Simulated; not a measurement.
## HfO2: alloy series

Consider HfO2 in the fluorite structure (space group Fm-3m, No. 225; a = 5.0976 Å).

The other end (x = 1) is ZrO$_{2}$ in the fluorite structure (space group Fm-3m, No. 225): 11.16 Å³/atom, gap 3.32 eV; this end may not be an ambient phase.

Zr replaces a fraction x of Hf; each row is one arrangement (x, atoms in the cell, starting space group or random), fully relaxed.

Computed with PBE (PAW; 420 eV plane waves; no spin-orbit coupling).

Notes on the quantities. gap character: in this cell's own zone, which can be folded.

```json
[
 {"case": "base", "band gap": "3.75 eV", "gap character": "–", "density": "10.55 g/cm³"},
 {"case": "x(Zr) = 0.25, 12 atoms, Pm-3m", "band gap": "3.39 eV", "gap character": "direct at Γ", "density": "9.44 g/cm³"},
 {"case": "x(Zr) = 0.25, 12 atoms, Cmmm", "band gap": "3.42 eV", "gap character": "[?]", "density": "9.44 g/cm³"},
 {"case": "x(Zr) = 0.25, 12 atoms, I4/mmm", "band gap": "3.45 eV", "gap character": "indirect, M → Γ", "density": "9.44 g/cm³"},
 {"case": "x(Zr) = 0.333, 9 atoms, P-3m1", "band gap": "3.50 eV", "gap character": "indirect, M → Γ", "density": "9.06 g/cm³"},
 {"case": "x(Zr) = 0.333, 9 atoms, I4/mmm", "band gap": "[?]", "gap character": "indirect, X → Γ", "density": "9.06 g/cm³"},
 {"case": "x(Zr) = 0.5, 12 atoms, I4_1/amd", "band gap": "[?]", "gap character": "direct at Γ", "density": "8.32 g/cm³"},
 {"case": "x(Zr) = 0.5, 12 atoms, C2/m", "band gap": "3.45 eV", "gap character": "[?]", "density": "8.32 g/cm³"},
 {"case": "x(Zr) = 0.667, 9 atoms, Immm", "band gap": "3.39 eV", "gap character": "indirect, R → Γ", "density": "7.58 g/cm³"},
 {"case": "x(Zr) = 0.75, 12 atoms, P4/mmm", "band gap": "3.31 eV", "gap character": "indirect, M → Γ", "density": "7.21 g/cm³"}
]
```

Q: What belongs in the blanks?

A: 
- x(Zr) = 0.25, 12 atoms, Cmmm, gap character: indirect, T → Γ
- x(Zr) = 0.333, 9 atoms, I4/mmm, band gap: 3.48 eV
- x(Zr) = 0.5, 12 atoms, I4_1/amd, band gap: 3.46 eV
- x(Zr) = 0.5, 12 atoms, C2/m, gap character: indirect, Y₂ → Γ

These are small ordered cells, not random alloys; other orderings at the same x differ. Spin-orbit coupling, missing from the scalar runs, can matter with Hf. No phonon test of stability was made. This is not the structure that HfO2 has at room temperature and ambient pressure. This is not the structure that ZrO2 has at room temperature and ambient pressure. k-point labels follow each cell's own Brillouin zone.
